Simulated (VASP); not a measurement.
AgCl: stress against strain

AgCl (rock salt, Fm-3m, 20.115 Å³/atom and stress up to 0.18 GPa in the relaxed cell, cube axes along x, y and z) under a strain ε along a cube axis (axis z), the other axes held. PBEsol in VASP (plane waves, PAW), 480 eV, 10×10×10 Γ-centred mesh, Gaussian smearing 0.05 eV; ions are relaxed, or left where forces stay under 0.02 eV/Å, within the symmetry of each cell. Against the start cell, which lies near the measured one, the relaxed cell differs by -5.9 % in volume; the values below rest on it. Stress is positive for a compressed cell.

Here s stands for strain and y for stress zz.

```
strain (%)  stress zz (GPa)
----------  ---------------
-3.00                     ?
-1.50                  1.50
-1.00                  1.03
-0.50                  0.59
0.00                   0.18
0.50                  -0.20
1.00                  -0.56
1.50                  -0.89
```

Fit y of the 7 rows that show it with a straight line. Means: s 0, y 0.236. About the means, the sum of products is -5.5700 and the sum of squares of s is 7.0000; the slope is their ratio. Least squares gives y = 0.236 - 0.7957·s. Residuals (row less fit): 0.070, -0.002, -0.044, -0.056, -0.038, 0.000, 0.068; standard error 0.057 (degrees of freedom: 5). The slope gives the elastic constant C11 = 80 ± 2 GPa (± standard error of the fit, which holds the terms cut off).

### Question
What does the fit predict for y at s = -3.00, and how far is the calculated value from it?

### Answer
y = 0.236 - 0.7957 × (-3.0) = 2.623 GPa. The calculation gives 3.11 GPa, 0.487 GPa above the prediction (12.2 % of the range of y in the table). The row lies outside the fitted rows, so this is an extrapolation. From the scatter of the fitted rows alone, a prediction at this place has a standard error of 0.088 GPa, so the miss is 5.5 times that.

A polynomial of degree 2 through the 12 other runs of the series gives 3.08 there, so most of the miss is curvature that the fit leaves out. Rows are the converged runs of the series near zero and its far end, less any whose ions stayed unrelaxed beside relaxed ones; series whose fitted rows scatter by over a few per cent of the range, as at a crossing or softening among them, aren't shown in this form. Most that stay on the fit to the last digits aren't either.
